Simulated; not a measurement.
Start of a relaxation of fcc Ag (1 1 0) on zinc-blende GaAs (1 1 0) (film strained to the substrate, started from cuts of the bulks and a machine-learned relaxation; slabs As8Ga8 and Ag16, which can lie off the formulas), prepared with a machine-learned potential:

```xyz
32
Lattice="4.0628 0.0000 -0.0086 4.0628 5.7457 0.0058 2.9844 2.4684 29.4246" Properties=species:S:1:pos:R:3 pbc="T T T"
As     3.0188     1.5788     1.1549
As     5.0723     4.3885     3.1430
As     3.0356     1.4872     5.2259
As     5.0623     4.3242     7.2657
As     3.0317     1.4545     9.3109
As     5.0607     4.3470    11.3489
As     3.0691     1.4525    13.4329
As     5.2277     4.2524    15.5002
Ga     7.1104     5.8522     3.1917
Ga     5.0763     3.0882     1.0359
Ga     7.0939     5.7821     7.2654
Ga     5.0713     2.9319     5.2011
Ga     7.0905     5.7940    11.3631
Ga     5.0598     2.9013     9.3198
Ga     7.2536     5.7812    15.4664
Ga     5.1021     2.9376    13.3638
Ag     6.3297     3.1475    19.2484
Ag     6.3273     6.0655    19.2507
Ag     4.2638     4.6150    17.8928
Ag     4.2929     1.7362    17.6710
Ag     6.3577     6.0380    22.2899
Ag     6.3565     3.1582    22.2770
Ag     8.3724     7.4746    20.7445
Ag     4.3122     4.6034    20.8074
Ag     6.3734     3.1238    25.2980
Ag     6.3739     5.9955    25.3343
Ag     4.3358     4.5863    23.8170
Ag     8.3971     7.4548    23.7980
Ag     6.3686     5.9392    28.3816
Ag     6.3934     3.0264    28.2685
Ag     8.4092     7.3959    26.8278
Ag     8.4108     4.5346    26.8341
```

These are PBE (plane waves to 420 eV, PAW) values and carry that method's errors. Scalar-relativistic, without spin–orbit coupling; the runs are not spin-polarised. Its k-point mesh 9×6×1, Fermi–Dirac width 0.05 eV.

Held fixed: cell quantities a, b, gamma; free forces relaxed under 0.04 eV/Å.

What does it relax into, and how much energy is released?

The energy falls by 0.238 eV, and the end has space group P1.

```xyz
32
Lattice="4.0624 0.0002 -0.0558 4.0625 5.7458 -0.0319 2.6417 2.5176 28.9964" Properties=species:S:1:pos:R:3 pbc="T T T"
As     3.2862     1.6690     1.0678
As     5.3259     4.6097     2.9984
As     3.3241     1.7477     5.1390
As     5.3809     4.6039     7.1155
As     3.3732     1.7259     9.1875
As     5.4322     4.5832    11.2030
As     3.4208     1.7239    13.2231
As     5.4977     4.4594    15.3647
Ga     7.3583     6.0268     3.1203
Ga     5.3073     3.1288     0.9642
Ga     7.4127     6.0402     7.1284
Ga     5.3550     3.1815     5.0603
Ga     7.4636     6.0122    11.1736
Ga     5.4045     3.1617     9.1558
Ga     7.5209     5.9431    15.1276
Ga     5.4515     3.1501    13.2526
Ag     5.6300     2.9853    18.8956
Ag     5.6327     5.8543    18.9030
Ag     3.5746     4.3921    17.4493
Ag     3.5741     1.5624    17.4287
Ag     5.6724     5.8544    21.9023
Ag     5.6740     2.9711    21.9035
Ag     7.6838     7.2924    20.3617
Ag     3.6203     4.4130    20.4167
Ag     5.7170     2.9668    24.9199
Ag     5.7191     5.8442    24.8975
Ag     3.6647     4.4050    23.4114
Ag     7.7259     7.2813    23.3750
Ag     5.7535     5.8874    27.9007
Ag     5.7615     2.9305    27.8457
Ag     7.7744     7.2648    26.4010
Ag     7.7687     4.4182    26.3602
```
